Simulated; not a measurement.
# SnS2: response to strain

Base system: SnS2 in the CdI2 type structure (space group P-3m1, No. 164; a = 3.661 Å, c = 5.964 Å; layered, stacked along the Cartesian z axis). Axes: x lies along a and z along c of the hexagonal cell.

Strains are applied to the cell and any free atomic positions relax; under biaxial strain the out-of-plane vector relaxes too; under stress the whole cell relaxes.

All numbers come from plane-wave PAW DFT at the r2SCAN+rVV10 level (unnamed code 500 eV), spin-orbit coupling left out.

Notes on the quantities. pressure: mean of the normal stresses, compression positive.

```tsv
variant	gap character	band gap	pressure	volume per atom	space group
base	indirect, Γ → L–M (33 % along)	1.76 eV	0.00 GPa	23.07 Å³	P-3m1 (No. 164)
biaxial strain −3.86 %, plane normal [001], relaxed out of plane	indirect, k = (0, 0.100, 0.167) in the run's primitive reciprocal basis → L–M (17 % along)	1.69 eV	4.94 GPa	21.93 Å³	P-3m1 (No. 164)
biaxial strain +2.30 %, plane normal [001], relaxed out of plane	–	1.49 eV	-2.25 GPa	23.67 Å³	P-3m1 (No. 164)
biaxial strain +4.81 %, plane normal [001], relaxed out of plane	direct at Γ	___	-4.24 GPa	24.19 Å³	P-3m1 (No. 164)
isotropic strain −2.12 %	indirect, K–Γ (73 % along) → L–M (33 % along)	1.78 eV	3.45 GPa	21.64 Å³	P-3m1 (No. 164)
uniaxial strain ε_yy = −1.62 %	indirect, Γ–C (27 % along) → k = (0, -1/2, 1/3) in the run's primitive reciprocal basis	1.71 eV	1.05 GPa	22.70 Å³	C2/m (No. 12)
uniaxial strain ε_zz = +3.14 %	indirect, k = (0, 0.200, -0.167) in the run's primitive reciprocal basis → L–M (33 % along)	1.87 eV	___	23.80 Å³	P-3m1 (No. 164)
tensor shear ε_xy = +3.91 %	indirect, k = (0.200, 0, 0.167) in the run's primitive reciprocal basis → k = (-1/2, -1/2, 1/3) in the run's primitive reciprocal basis	1.36 eV	0.32 GPa	23.04 Å³	P-1 (No. 2)
uniaxial stress, 8 GPa tension along x	indirect, Γ → k = (0, -1/2, 0.167) in the run's primitive reciprocal basis	0.80 eV	–	23.86 Å³	C2/m (No. 12)
uniaxial stress, 2 GPa tension along x	indirect, Γ–C (20 % along) → k = (0, -1/2, 1/3) in the run's primitive reciprocal basis	1.58 eV	–	23.25 Å³	C2/m (No. 12)
```

Task: Complete the table.

Result: 
- biaxial strain +4.81 %, plane normal [001], relaxed out of plane, band gap: 1.04 eV
- uniaxial strain ε_zz = +3.14 %, pressure: -0.40 GPa

Stability under load was not tested beyond the relaxation. Labels are those of the standard path for the cell's own space group.
